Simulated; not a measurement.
This concerns the energy of one form of SiC over another. The value is E(A) − E(B), in meV per atom.

A: SiC (Fd-3), 48 atoms in the cell; this is a structure built by hand that this text hasn't matched to a measured one, k-point mesh 4×4×4 on the run's own vectors.
```yaml
crystal:
  lattice:
    - [10.58716, 0.00000, 0.00000]
    - [5.29358, 9.16875, 0.00000]
    - [5.29358, 3.05625, 8.64438]
  atoms:
    - { symbol: C, position: [0.38878, 0.04573, 0.84737] }
    - { symbol: C, position: [0.84737, 0.38878, 0.04573] }
    - { symbol: C, position: [0.04573, 0.84737, 0.38878] }
    - { symbol: Si, position: [0.96625, 0.60718, 0.14122] }
    - { symbol: Si, position: [0.60718, 0.14122, 0.96625] }
    - { symbol: Si, position: [0.14122, 0.96625, 0.60718] }
    - { symbol: C, position: [0.04573, 0.38878, 0.21812] }
    - { symbol: C, position: [0.38878, 0.84737, 0.21812] }
    - { symbol: C, position: [0.84737, 0.04573, 0.21812] }
    - { symbol: Si, position: [0.14122, 0.78535, 0.96625] }
    - { symbol: Si, position: [0.96625, 0.78535, 0.60718] }
    - { symbol: Si, position: [0.60718, 0.78535, 0.14122] }
    - { symbol: C, position: [0.21812, 0.84737, 0.04573] }
    - { symbol: C, position: [0.21812, 0.04573, 0.38878] }
    - { symbol: C, position: [0.21812, 0.38878, 0.84737] }
    - { symbol: Si, position: [0.60718, 0.96625, 0.78535] }
    - { symbol: Si, position: [0.14122, 0.60718, 0.78535] }
    - { symbol: Si, position: [0.96625, 0.14122, 0.78535] }
    - { symbol: C, position: [0.84737, 0.21812, 0.38878] }
    - { symbol: C, position: [0.04573, 0.21812, 0.84737] }
    - { symbol: C, position: [0.38878, 0.21812, 0.04573] }
    - { symbol: Si, position: [0.78535, 0.14122, 0.60718] }
    - { symbol: Si, position: [0.78535, 0.96625, 0.14122] }
    - { symbol: Si, position: [0.78535, 0.60718, 0.96625] }
    - { symbol: C, position: [0.15263, 0.78188, 0.61122] }
    - { symbol: C, position: [0.61122, 0.15263, 0.78188] }
    - { symbol: C, position: [0.78188, 0.61122, 0.15263] }
    - { symbol: Si, position: [0.21465, 0.85878, 0.39282] }
    - { symbol: Si, position: [0.85878, 0.39282, 0.21465] }
    - { symbol: Si, position: [0.39282, 0.21465, 0.85878] }
    - { symbol: C, position: [0.61122, 0.95427, 0.15263] }
    - { symbol: C, position: [0.78188, 0.95427, 0.61122] }
    - { symbol: C, position: [0.15263, 0.95427, 0.78188] }
    - { symbol: Si, position: [0.85878, 0.21465, 0.03375] }
    - { symbol: Si, position: [0.39282, 0.85878, 0.03375] }
    - { symbol: Si, position: [0.21465, 0.39282, 0.03375] }
    - { symbol: C, position: [0.78188, 0.15263, 0.95427] }
    - { symbol: C, position: [0.15263, 0.61122, 0.95427] }
    - { symbol: C, position: [0.61122, 0.78188, 0.95427] }
    - { symbol: Si, position: [0.03375, 0.39282, 0.85878] }
    - { symbol: Si, position: [0.03375, 0.21465, 0.39282] }
    - { symbol: Si, position: [0.03375, 0.85878, 0.21465] }
    - { symbol: C, position: [0.95427, 0.61122, 0.78188] }
    - { symbol: C, position: [0.95427, 0.78188, 0.15263] }
    - { symbol: C, position: [0.95427, 0.15263, 0.61122] }
    - { symbol: Si, position: [0.39282, 0.03375, 0.21465] }
    - { symbol: Si, position: [0.21465, 0.03375, 0.85878] }
    - { symbol: Si, position: [0.85878, 0.03375, 0.39282] }
```

B: SiC (Pm-3n), 12 atoms in the cell; this is a structure built by hand that this text hasn't matched to a measured one, k-point mesh 6×6×6 on the run's own vectors.
```
CSi
1.0
    5.35709     0.00000     0.00000
    0.00000     5.35709     0.00000
    0.00000     0.00000     5.35709
C Si
6 6
Direct
  0.25000   0.00000   0.50000
  0.75000   0.00000   0.50000
  0.50000   0.25000   0.00000
  0.50000   0.75000   0.00000
  0.00000   0.50000   0.25000
  0.00000   0.50000   0.75000
  0.00000   0.25000   0.50000
  0.00000   0.75000   0.50000
  0.25000   0.50000   0.00000
  0.75000   0.50000   0.00000
  0.50000   0.00000   0.75000
  0.50000   0.00000   0.25000
```

Plane-wave PAW calculations with the program, its default PAW set, cutoff 420 eV, 500 eV for r2SCAN. The structures are at rest with PBE; other levels are single points on them. HSE06 runs on coarser k-point meshes, mended by the PBE difference between the two meshes. Neutral cells; Fermi-Dirac smearing of at most 0.05 eV in the solids, energies taken to zero width. The lattices are those relaxed with PBE, so at other levels the solids can be strained, which adds to the spread. Larger cells are relaxed from a start prepared with the learned potential CHGNet, on a coarser mesh till forces fall under 0.03 eV/Å, which some starts already meet. A dispersion term (D3(BJ), or D4 for r2SCAN) was computed beside these levels and is taken off wherever the name lacks it. Nuclei at rest; no vibrational terms. Cells are local rest points, mostly with their start's symmetry. No phonons were computed, so the higher form may be unstable once its symmetry is let go.

### Question
Predict the value from HSE06.

### Answer
281 meV/atom for A less B, so SiC (Pm-3n) (B) lies lower.

### Question
How does the value move with the functional?

### Answer
```tsv
Level	value (meV/atom)	less HSE06
r2SCAN	288	7
```

The levels shown span 7 meV/atom, from HSE06 (281) to r2SCAN (288).
